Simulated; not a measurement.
Cost and result by functional for the surface energy of the (101) surface of anatase TiO2 in its 1x1 cell (cut with top plane O, bottom plane O), outermost plane spacing 0.73 Å in the ideal cut, in the program (plane waves, PAW). Single points on the PBE structure, on one kind of machine; costs are rough ratios of the slab run's core time (references not counted) to the cheapest single point. r2SCAN's cost holds its higher cutoff (500 against 420 eV). Differences are taken against HSE06 for comparison alone: no measured value is at hand, so the table doesn't rank accuracy. HSE06 ran on a coarser k-mesh, which lowers its cost and carries part of its shift.

Set-up: 24 atoms, O16Ti8, 13.0 Å thick at the start; mesh 7x5x1; 0.025 eV smearing; dipole correction on; all atoms relaxed; held to the part of the start's symmetry that mesh and held atoms allow; no spin, no spin-orbit, no U. These notes are the PBE run's.

```tsv
functional	relative cost	surface energy (J/m²)	less HSE06 (J/m²)
PBEsol	1	0.60	0.00
LDA	1	0.80	0.20
RPBE	1	0.26	-0.34
r2SCAN	2	0.68	0.08
HSE06	9	0.60	0.00
PBE (the relaxed run's value)	–	0.45	-0.15
```

The values span 0.53 J/m², while the single points' costs differ by a factor of roughly 9. Differences are of unrounded values.

The program is a quantum-chemistry and plane-wave code.
